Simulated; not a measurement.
**SiGe (model structure, started from the NiAs type, P6₃/mmc, No. 194, 4 atoms in the cell): lattice constant a by level of theory**

No measured value is used here.

```json
[
 {"level (code)": "LDA", "value (Å)": "3.522"},
 {"level (code)": "PBE", "value (Å)": "3.611"},
 {"level (code)": "PBEsol", "value (Å)": "3.537"},
 {"level (code)": "PBE-D3(BJ)", "value (Å)": "3.533"},
 {"level (code)": "r²SCAN", "value (Å)": "3.669"},
 {"level (code)": "r²SCAN+rVV10", "value (Å)": "3.642"}
]
```

Cutoffs differ between the levels. The program's density-functional and Hartree–Fock values are scalar-relativistic unless marked +SOC, with PAW data made under PBE.

A model structure was made by putting elements into a prototype or built by hand; it is no filed structure, need not be a known phase, and can be a saddle point held by its symmetry.

The program is an electronic-structure code.
